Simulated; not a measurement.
A structure of anatase TiO2 (0 0 1) on cubic SrTiO3 (0 0 1) (film strained to the substrate, started from cuts of the bulks and a machine-learned relaxation; slabs Sr4O10Ti3 and Ti8O16, which can lie off the formulas) off equilibrium:

```yaml
crystal:
  lattice:
    - [3.93679, 0.00000, 0.05206]
    - [0.00000, 3.93679, 0.04630]
    - [1.42612, -0.58552, 31.90940]
  atoms:
    - { symbol: Sr, position: [0.89490, 0.98527, 0.02121] }
    - { symbol: O, position: [0.43045, 0.49548, 0.02180] }
    - { symbol: Sr, position: [0.85429, 0.99544, 0.14558] }
    - { symbol: Ti, position: [0.37508, 0.49109, 0.08369] }
    - { symbol: O, position: [0.89736, 0.50142, 0.08420] }
    - { symbol: O, position: [0.39853, 0.99986, 0.08342] }
    - { symbol: O, position: [0.36801, 0.50208, 0.14560] }
    - { symbol: Sr, position: [0.80679, 0.98993, 0.26960] }
    - { symbol: Ti, position: [0.32687, 0.49175, 0.20752] }
    - { symbol: O, position: [0.83848, 0.50694, 0.20737] }
    - { symbol: O, position: [0.34015, 0.00449, 0.20749] }
    - { symbol: O, position: [0.30399, 0.50211, 0.26928] }
    - { symbol: Sr, position: [0.76758, 0.97848, 0.39377] }
    - { symbol: Ti, position: [0.28787, 0.48370, 0.33135] }
    - { symbol: O, position: [0.77020, 0.49988, 0.33056] }
    - { symbol: O, position: [0.26915, 0.99939, 0.33150] }
    - { symbol: O, position: [0.23499, 0.49827, 0.39297] }
    - { symbol: Ti, position: [0.25564, 0.48031, 0.45490] }
    - { symbol: Ti, position: [0.54964, 0.42365, 0.67089] }
    - { symbol: O, position: [0.06748, 0.44351, 0.68219] }
    - { symbol: O, position: [0.20277, 0.97855, 0.46222] }
    - { symbol: O, position: [0.70962, 0.47743, 0.44818] }
    - { symbol: O, position: [0.16730, 0.47342, 0.51611] }
    - { symbol: Ti, position: [0.62642, 0.91777, 0.59800] }
    - { symbol: Ti, position: [0.13452, 0.99535, 0.52609] }
    - { symbol: O, position: [0.65529, 0.97300, 0.53673] }
    - { symbol: O, position: [0.61607, 0.44727, 0.60939] }
    - { symbol: O, position: [0.12772, 0.94578, 0.58651] }
    - { symbol: O, position: [0.57375, 0.94745, 0.65926] }
    - { symbol: Ti, position: [0.01517, 0.48453, 0.74345] }
    - { symbol: Ti, position: [0.40683, 0.48059, 0.96000] }
    - { symbol: O, position: [0.95320, 0.48073, 0.96663] }
    - { symbol: O, position: [0.03140, 0.96285, 0.75488] }
    - { symbol: O, position: [0.54454, 0.46414, 0.73202] }
    - { symbol: O, position: [0.03276, 0.46633, 0.80470] }
    - { symbol: Ti, position: [0.52384, 0.95905, 0.88853] }
    - { symbol: Ti, position: [0.04932, 0.98995, 0.81593] }
    - { symbol: O, position: [0.52084, 0.97328, 0.82764] }
    - { symbol: O, position: [0.48950, 0.47990, 0.89854] }
    - { symbol: O, position: [0.99718, 0.97336, 0.87762] }
    - { symbol: O, position: [0.45963, 0.98114, 0.95229] }
```

Method: PBE (plane waves to 420 eV, PAW). Spin–orbit coupling is left out; the runs are not spin-polarised. Its k-point mesh 6×6×1, Fermi–Dirac width 0.05 eV.

### Question
What forces act on the atoms (eV/Å, in the order given), and what is the pressure?

### Answer
| atom | Fx | Fy | Fz |
|---|---|---|---|
| Sr1 | 0.036 | -0.010 | 0.188 |
| O2 | -0.075 | -0.046 | -0.222 |
| Sr3 | -0.016 | -0.034 | 0.041 |
| Ti4 | -0.065 | -0.061 | 0.190 |
| O5 | 0.060 | -0.014 | -0.033 |
| O6 | -0.005 | 0.026 | -0.103 |
| O7 | -0.014 | -0.016 | -0.087 |
| Sr8 | -0.001 | -0.010 | -0.078 |
| Ti9 | -0.036 | -0.071 | -0.015 |
| O10 | 0.033 | -0.021 | 0.008 |
| O11 | -0.015 | 0.040 | -0.001 |
| O12 | -0.003 | -0.011 | 0.112 |
| Sr13 | -0.029 | 0.010 | -0.193 |
| Ti14 | 0.072 | -0.057 | -0.234 |
| O15 | -0.050 | -0.001 | 0.051 |
| O16 | 0.001 | 0.043 | 0.102 |
| O17 | 0.061 | -0.075 | 0.249 |
| Ti18 | 0.229 | 0.064 | -0.413 |
| Ti19 | -0.011 | -0.021 | -0.086 |
| O20 | 0.069 | 0.025 | -0.089 |
| O21 | -0.026 | 0.018 | 0.173 |
| O22 | -0.215 | -0.029 | 0.091 |
| O23 | -0.033 | -0.119 | 0.163 |
| Ti24 | 0.042 | 0.002 | -0.240 |
| Ti25 | -0.030 | 0.149 | -0.214 |
| O26 | 0.023 | -0.025 | 0.093 |
| O27 | -0.011 | 0.053 | 0.008 |
| O28 | -0.062 | 0.017 | 0.191 |
| O29 | 0.009 | 0.093 | 0.145 |
| Ti30 | -0.022 | 0.053 | 0.109 |
| Ti31 | -0.212 | 0.004 | 0.362 |
| O32 | 0.211 | -0.010 | -0.089 |
| O33 | 0.002 | -0.030 | -0.164 |
| O34 | 0.064 | 0.014 | 0.089 |
| O35 | 0.009 | 0.001 | -0.034 |
| Ti36 | -0.049 | -0.101 | 0.301 |
| Ti37 | 0.044 | 0.007 | 0.317 |
| O38 | -0.048 | -0.004 | -0.220 |
| O39 | 0.027 | 0.115 | -0.180 |
| O40 | 0.030 | 0.042 | -0.140 |
| O41 | 0.006 | -0.010 | -0.150 |

Pressure: -2.01 GPa.
